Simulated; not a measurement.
Worked example: relaxation of cell and atoms of GaCo (P1, 2 atoms in the cell).

Method: PBE, PAW files (plane waves).

```
CELL_PARAMETERS angstrom
      2.84723     0.00000     0.00000
      0.00000     2.84723     0.00000
      0.00000     0.00000     2.84723
ATOMIC_POSITIONS crystal
  Ga 0.50032 0.49863 0.50471
  Co 0.99968 0.00137 0.99529
```
Moments meant for the start (each program seeds them in its own way; μB, in the order of the atoms Ga Co): 0.0 3.0.

Reference input (self-consistent single point, DFT, PBE, plane waves, PAW files): kpoints.mp_grid.grid = 7 7 7; hamiltonian.xc = pbe; hamiltonian.pseudopotentials = {kind: paw} (the program's default PAW files); magnetization.spin_polarized = true; scf.occupations.method = fermi_dirac; scf.occupations.width = 0.0073 Ry. This run's input differs from it in these lines:

```diff
@@ -17,2 +17,4 @@
   occupations: { method: fermi_dirac, width: 0.0073 Ry }
+relax:
+  cell: {}
 output:
```

Log, with long lists cut:

```
   [... SCF lines of the steps left out ...]
relax step   1: F+E_penalty+E_count = -8909.68834057 eV  Δ(F+E_penalty+E_count) = +0.000e0 eV  max|allowed force component| = 1.926e-1 eV/Å  Δτ_max = 0.0000 Å  P = +7.222 GPa  Ω = 23.082 Å³  (16 SCF iters, dr2 threshold 1.00e-7 eV, accepted)
relax step   2: F+E_penalty+E_count = -8909.70542483 eV  Δ(F+E_penalty+E_count) = -1.708e-2 eV  max|allowed force component| = 1.268e-1 eV/Å  Δτ_max = 0.0039 Å  P = +2.686 GPa  Ω = 23.612 Å³  energy of the carried Pulay correction = -4.475e-4 eV  [...]
relax step   3: F+E_penalty+E_count = -8909.70911244 eV  Δ(F+E_penalty+E_count) = -3.688e-3 eV  max|allowed force component| = 4.914e-2 eV/Å  Δτ_max = 0.0060 Å  P = +0.104 GPa  Ω = 23.946 Å³  energy of the carried Pulay correction = -7.242e-4 eV  [...]
relax step   4: F+E_penalty+E_count = -8909.70932105 eV  Δ(F+E_penalty+E_count) = -2.086e-4 eV  max|allowed force component| = 3.128e-4 eV/Å  Δτ_max = 0.0041 Å  P = -0.003 GPa  Ω = 23.960 Å³  energy of the carried Pulay correction = -7.357e-4 eV  [...]
relax step   5: F+E_penalty+E_count = -8909.70997985 eV  Δ(F+E_penalty+E_count) = -6.588e-4 eV  max|allowed force component| = 3.046e-4 eV/Å  Δτ_max = 0.0000 Å  P = -0.019 GPa  Ω = 23.960 Å³  stress off target by 2.06e-2 GPa  SCF on the basis [...]
basis re-selected at this cell: Δ(F+E_penalty+E_count) = -6.588e-4 eV, ΔP = -0.015 GPa vs the last step
the relaxation's final electronic state is not compared with the one that a single-point calculation of its input finds at the relaxed geometry …
Magnetization: -0.0000 μB (15.0000 up, 15.0000 down)
Absolute magnetization: 0.0000 μB (∫|ρ↑−ρ↓|, with the PAW one-centre terms)
Spin contamination: 0.0000 ħ² per cell (⟨S²⟩ above its minimum at these occupations)
Per-site moments (μB) at R_I (Å): [(1.1929525063995891e-8, 1.0298560832418244), (-4.103922484481704e-7, 1.0298560832418244)]
   [... lines left out ...]
Free energy (F): -8909.709980 eV
Fermi energy:    16.784513 eV
  cell:  # Å, volume = 23.9605 Å³
   [... lines left out ...]
    - [2.883014502617451, 1.4980509375805584e-6, -5.153178553419981e-6]
    - [1.4980509375805584e-6, 2.8829919610521104, 2.2012927951823894e-5]
    - [-5.153178553419981e-6, 2.2012927951823894e-5, 2.8827362480238734]
  atoms:
    - { symbol: Ga, position: [0.5000006080040228, 0.4999974080796621, 0.5000087005543586] }
    - { symbol: Co, position: [-6.080040229931252e-7, 2.5919203377527075e-6, -8.700554358808772e-6] }
```

The run converged.  The full log also holds: “iter 13 did not close the SCF: its close was put off for a magnetic moment that had not settled (scf_convergence_deferred on its scf_iter line)”. The full log also holds: “iter 11 did not close the SCF: its close was put off for a magnetic moment that had not settled (scf_convergence_deferred on its scf_iter line)”.

Summary of the result:
* **Free energy E − TS (on the zero of these files)**: -8909.7100 eV
* **Fermi level (on the code's own zero)**: 16.78 eV
* **Pressure**: -0.02 GPa
* **Size of the cell's spin moment**: 0.00 μB
* **Final cell**: a = b = c = 2.883 Å, α = β = γ = 90.00°
* **Final volume per atom**: 11.98 Å³
* **Relaxation steps**: 5

The starting cell comes from a database of computed structures (which also holds hypothetical and non-ambient phases and stackings), without a prior relaxation at this level. Its atoms were displaced at random from the sites of space group no. 221. The starting moments vanished: the run ended non-magnetic, which need not be the lowest state. The program warned that a starting moment was not kept. The program's pressure includes its estimate of the finite-basis (Pulay) stress.

Cost on one core of a shared machine: roughly 2 min.

Keys are those of the program.
